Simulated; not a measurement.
AlSb under load (space group Imm2), r2SCAN with spin-orbit coupling, rigid bands. Condition of this run: uniaxial stress along [110] of 2 GPa (compression positive) (the target of the relaxation). Band gap 1.15 eV, N_c = 2.80e19 cm⁻³ and N_v = 4.42e18 cm⁻³ at 300 K, conductivity masses along z (a = (-0.04, 3.06, 3.12) Å; b = (3.06, -0.04, 3.12) Å; c = (3.02, 3.02, 0.00) Å) of 0.262 mₑ (electrons) and 0.397 mₑ (holes). Take k_BT = 0.02585 eV.

What built-in voltage has an abrupt junction with N_A = 1e16 and N_D = 1e18 cm⁻³, all dopants ionised?

V_bi = E_g/e − (k_BT/e) ln(N_c N_v/(N_A N_D)) = 1.15 − 0.02585 × 9.42 = 0.91 V, for the computed gap.

A film of it is 5 nm thick, with its normal along the direction named. Estimate the confinement energies in an infinite well.

ħ²π²/(2m t²) = 0.376 eV·nm²/(m/mₑ × t²) gives 57.4 meV for electrons and 37.9 meV for holes, so the gap would widen to about 1.25 eV. Finite barriers and nonparabolic bands lower this, and with several valleys or bands the heaviest mass along the normal sets the lowest level, not this average.

Find the intrinsic carrier density and the intrinsic Fermi level.

n_i = √(N_c N_v) exp(−E_g/2k_BT) = 1.11e19 × exp(−22.24) = 2.4e9 cm⁻³. The level lies (k_BT/2) ln(N_v/N_c) = -24 meV from mid-gap (positive towards the conduction band). Each 0.1 eV added to the gap lowers n_i by a factor of 6.9.

Rigid bands with the computed gap; masses take one relaxation time for all states.
